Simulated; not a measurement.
This concerns the energy of one form of BN over another. The value is E(A) − E(B), in meV per atom.

A: BN (wurtzite, P6₃mc), 4 atoms in the cell, k-point mesh 18×18×8 on the run's own vectors.
```xyz
4
Lattice="2.5412 0.0000 0.0000 -1.2706 2.2007 0.0000 0.0000 0.0000 4.2029" Properties=species:S:1:pos:R:3 pbc="T T T"
B      1.2706     0.7336     4.2019
B      0.0000     1.4671     2.1004
N      1.2706     0.7336     2.6278
N      0.0000     1.4671     0.5264
```

B: BN (P6₃/mmc), 4 atoms in the cell; flat layers stacked with N over N and B over the ring centres, not the B-over-N stacking of ordinary hexagonal BN, which has the same space group; the cell is from a database of computed structures, k-point mesh 18×18×6 on the run's own vectors.
```
BN
1.0
    2.50515     0.00000     0.00000
   -1.25257     2.16952     0.00000
    0.00000     0.00000     7.09844
B N
2 2
Cartesian
  1.25257   0.72317   5.32383
  0.00000   1.44635   1.77461
  0.00000   0.00000   5.32383
  0.00000   0.00000   1.77461
```

Computed with an electronic-structure code (plane waves, PAW), its PAW set soft_1, cutoff 420 eV, 500 eV for r2SCAN. The structures are at rest with PBE+D3(BJ); other levels are single points on them. HSE06 runs on coarser k-point meshes, mended by the PBE difference between the two meshes. Neutral cells; Fermi-Dirac smearing of at most 0.05 eV in the solids, energies taken to zero width. The lattices are those relaxed with PBE+D3(BJ), so at other levels the solids can be strained, which adds to the spread. A dispersion term (D3(BJ), or D4 for r2SCAN) was computed beside these levels and is taken off wherever the name lacks it. Nuclei at rest; no vibrational terms.

Estimate the value that r2SCAN returns for this input.

71 meV/atom for A less B, so BN (P6₃/mmc) (B) lies lower.

How does the value move with the functional?


```csv
Method,value (meV/atom),less r2SCAN
PBE+D3(BJ),5,-66
r2SCAN+D4,37,-34
HSE06,50,-21
```

The levels span 66 meV/atom, from PBE+D3(BJ) (5) to r2SCAN (71).

The program is a first-principles code.
